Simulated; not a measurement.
BaO (rock salt), cut as (110) film, 2 layers, bare; geometry relaxed with PBE. The relaxation kept the symmetry of its start, so a lower minimum of less symmetry isn't excluded. The in-plane lattice is held at the bulk value. The smallest surface cell admits no reconstruction. With PBE the gap on the k-mesh of the run is 1.90 eV. k-points: Γ-centred 5×7×1 mesh; occupations: Fermi-Dirac, 0.020 eV; spin polarisation not allowed. Scalar-relativistic, no spin-orbit coupling.

What gap does HSE06 give on the same geometry and mesh?

2.81 eV, wider by 0.91 eV. The lowest empty level lies near the vacuum level and may be a loosely bound state.
